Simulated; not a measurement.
```xyz
32
Lattice="-5.3826 5.3820 5.3820 5.3826 -5.3875 5.3875 5.3826 5.3875 -5.3875" Properties=species:S:1:pos:R:3 pbc="T T T"
Ga     5.3336     2.6713    -2.6713
Ga     5.3902     0.0000     0.0000
Ga     5.3336    -2.6713     2.6713
Ga     2.7130     5.3642    -2.6891
Ga     0.2988     0.0000     0.0000
Ga     2.5557     2.5192     0.1799
Ga     2.5557     0.1799     2.5192
Ga     5.5443     2.8989     2.8989
Ga     2.7130    -2.6891     5.3642
Ga    -0.0591     5.3848    -0.0027
Ga     0.1617     2.4831     2.4831
Ga     2.7130     5.4053     2.6836
Ga    -0.0591    -0.0027     5.3848
Ga     2.7130     2.6836     5.4053
Ga    -2.8269     5.2021     2.8628
Ga    -2.8269     2.8628     5.2021
P      1.3425    -1.2933     3.9896
P      6.7267     1.4022     1.4022
P      1.3425     3.9896    -1.2933
P     -1.3400     1.3989     3.9851
N      1.3643     1.2850     1.2850
P      4.0427     3.9831     1.3970
P      4.0427     1.3970     3.9831
N     -4.0184     4.0970     4.0970
P     -1.3400     3.9851     1.3989
P      1.3425     6.7799     1.2878
P      1.3441     3.9798     3.9798
P      4.1255    -4.0828     4.0828
P      1.3425     1.2878     6.7799
P      4.1255     4.0828    -4.0828
P      3.9473     1.2983    -1.2983
P      3.9473    -1.2983     1.2983
```

The mixing enthalpy is taken against the end members in the zinc blende type (which need not be the stable form of GaN), relaxed in the same cell and mesh.

Level of theory: PBE (plane waves to 420 eV, PAW). No spin–orbit coupling; PBE gaps are too small against experiment. Its k-point mesh 3×3×3, Fermi–Dirac width 0.01 eV.

Question: Give the composition and order of this alloy cell, and its volume, bond lengths, mixing enthalpy and gap.

Answer: A 32-atom cell of Ga(P,N) started in the zinc blende structure, site fractions P 0.875, N 0.125, short-range order -0.05 among the nearest mixed sites of the first mixed sublattice (0 is random, a negative value favours unlike neighbours), space group Fmm2 at the end, an ordered arrangement that its symmetry holds.
- volume per atom = 19.51 Å³
- Ga–P bonds (within 1.22 times the sum of covalent radii) = 2.375 Å on average, from 2.333 to 2.425 (56)
- Ga–N bonds (within 1.22 times the sum of covalent radii) = 2.066 Å on average, from 2.041 to 2.107 (8)
- mixing enthalpy per site of the mixed sublattice = 126 meV
- departure of the mean lattice parameter from Vegard's line = under 0.15 %, inside the noise of the relaxations
- PBE gap over the mesh and listed points off it = 0.70 eV
